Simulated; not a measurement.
# Lattice constant a of WTe2 (P6₃/mmc, No. 194; start mp-1019322; another space group than a measured phase of this formula) at several levels of theory

No measured value is used here.

```
level (code)         value (Å)
-------------------  ---------
LDA             3.476
PBE                 ?
PBEsol          3.497
PBE-D3(BJ)      3.500
PBE-D4          3.500
```

### Question
What belongs in the gaps?

### Answer

- PBE, value (Å): 3.559

Density-functional levels without +SOC have no spin–orbit coupling. LDA, PBE, PBEsol, PBE-D3(BJ), PBE-D4: the relaxation could not lower the start's symmetry, so the cell can be a saddle point above a distorted one. At least one of the dispersion-corrected runs (PBE-D3(BJ), PBE-D4) warned that a distance lies near a switch of the dispersion term, which can move the cell. The program's density-functional and Hartree–Fock values are scalar-relativistic unless marked +SOC, with PAW data made under PBE.

A start named mp-… is a Materials Project structure, which can be a computed phase never made.
